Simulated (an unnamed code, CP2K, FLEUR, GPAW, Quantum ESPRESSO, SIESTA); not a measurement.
# One structure in several programs: Ca2CdPt2 (Immm, 5 atoms in the cell)

Self-consistent single point.

```xyz
5
Lattice="-2.2248 2.9469 4.2692 2.2248 -2.9469 4.2692 2.2248 2.9469 -4.2692" Properties=species:S:1:pos:R:3 pbc="T T T"
Ca     2.2248     0.0000     2.5529
Ca     0.0000     2.9469     1.7163
Cd     0.0000     0.0000     0.0000
Pt     0.0000     1.3256     4.2692
Pt     2.2248     1.6213     0.0000
```

All programs got the same cell, k-point mesh and kind of occupations (in the unnamed code's words: kpoints.mp_grid.grid = 5 5 5; scf.occupations.method = gaussian; scf.occupations.width = 0.1 eV); potentials, basis and cutoffs are each program's usual ones.

```tsv
code	model	pressure (GPa)	largest force (eV/Å)	k-points	cutoff
SIESTA	LDA PW92, numerical atomic orbitals DZP, PseudoDojo LDA standard norm-conserving potentials (rewritten from UPF to PSML)	0.91	0.035	63	grid 400 Ry
FLEUR	LDA (Perdew-Zunger), all-electron FLAPW (FLEUR), scalar-relativistic valence	–	0.066	27	Kmax 4.4 1/bohr
GPAW	LDA (Perdew-Wang 92), GPAW PAW datasets LDA (gpaw-data 1.0.1)	-5.21	0.077	27	550 eV
Quantum ESPRESSO	LDA (PZ), GBRV 1.5 ultrasoft (LDA) pseudopotentials	-5.66	0.098	27	40 Ry
unnamed code	LDA (PW92), PAW files made with PBE	-5.36	0.077	27	default
CP2K	LDA (Pade form), GPW, DZVP-MOLOPT-SR-GTH basis, GTH-PADE potentials (GTH_POTENTIALS)	-12.04	0.473	63	grid 500 Ry
```

Size of the force on each atom (eV/Å): Sizes of forces hide their directions.

| code | Ca1 | Ca2 | Cd3 | Pt4 | Pt5 |
|---|---|---|---|---|---|
| SIESTA | 0.035 | 0.035 | 0.000 | 0.009 | 0.009 |
| FLEUR | 0.025 | 0.025 | 0.000 | 0.066 | 0.066 |
| GPAW | 0.027 | 0.027 | 0.000 | 0.077 | 0.077 |
| Quantum ESPRESSO | 0.023 | 0.023 | 0.000 | 0.098 | 0.098 |
| unnamed code | 0.025 | 0.025 | 0.000 | 0.077 | 0.077 |
| CP2K | 0.154 | 0.154 | 0.000 | 0.473 | 0.473 |

A dash marks a value that a program does not give, or that is left out as unsure.

The spread over the programs that give each value: pressure within 12.95 GPa; largest force within 0.438 eV/Å.

The starting cell comes from a database of computed structures (which also holds hypothetical and non-ambient phases and stackings), without a prior relaxation at this level. On the unnamed code's run: Spin-orbit coupling is off. Spin polarisation is off. In the base run, with a pressure of about -5 GPa the cell is away from its equilibrium volume at this level.

### Question
Why do the programs differ, and what cannot be compared?

### Answer
Differences of this kind can come from the potentials, where these differ, and from what each basis and cutoff leave unconverged. The valence holds different numbers of electrons (SIESTA 76, FLEUR 70, GPAW 64, Quantum ESPRESSO 64, the unnamed code 76, CP2K 68). The zero of total energies and Fermi levels follows the potentials and each program's conventions, so they are not compared here. SIESTA and CP2K use small atom-centred bases, whose incompleteness enters pressures, forces and empty levels differently from a plane-wave cutoff. FLEUR treats all electrons, but the usual bases taken here (sphere radii, linearisation, local orbitals, empty states) were not tested for convergence, so the values are no reference for the others. The unnamed code's pressure is given at a fixed set of plane waves, as the other plane-wave codes print theirs. The same LDA comes in different parametrisations, which differ slightly. The programs reduce the same mesh by symmetry to different extents, which changes the work and not the result. In the pressure, SIESTA (by 6.27) and CP2K (by 6.68) lie more than 1 GPa from the median of the plane-wave programs. In the force vectors, SIESTA (by 0.086) and CP2K (by 0.550) lie more than 0.08 eV/Å from the median of the plane-wave programs.

Left out of this page: ABINIT (with a known weakness of the program); Elk (failed or unconverged).

Keys are those of the unnamed code.
